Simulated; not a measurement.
Where the default PAW files enter, the runs use the earlier of the program's two default sets.

By LDA and PBEsol, the system below comes out a metal.

```xyz
6
Lattice="3.5302 0.0000 0.0000 0.0000 3.5652 0.0000 1.7651 0.0000 6.7593" Properties=species:S:1:pos:R:3 pbc="T T T"
Ti     3.5302     2.6739     1.3940
Ti     1.7651     0.8913     5.3652
Si     3.5302     2.6739     5.9718
Si     1.7651     0.8913     0.7875
Si     1.7651     2.6739     3.3838
Si     3.5302     0.8913     3.3754
```

Space group of this cell: Cmcm. The cell is taken as given; by PBEsol its mean pressure is -2.2 GPa.

The current runs along the normal of the first two printed vectors. All runs by the program, plane waves and PAW, without spin-orbit coupling; the base is PBEsol.

| run | mean pressure (GPa) | G/A, both spins (10¹⁵ S/m²) |
|---|---|---|
| base | -2.2 | 0.22 |
| all lengths scaled by 0.98 | 7.5 | 0.24 |
| all lengths scaled by 1.02 | -9.5 | ? |
| lda in place of pbesol | -5.4 | 0.22 |
| lengths across the current scaled by 0.98, ions clamped | 4.5 | 0.23 |
| lengths across the current scaled by 1.02, ions clamped | -7.6 | 0.22 |
| lengths along the current scaled by 0.97, ions clamped | 1.8 | 0.24 |
| lengths along the current scaled by 1.03, ions clamped | -5.4 | ? |

### Question
Fill in the missing entries.

### Answer

- all lengths scaled by 1.02, G/A, both spins (10¹⁵ S/m²): 0.21
- lengths along the current scaled by 1.03, ions clamped, G/A, both spins (10¹⁵ S/m²): 0.21
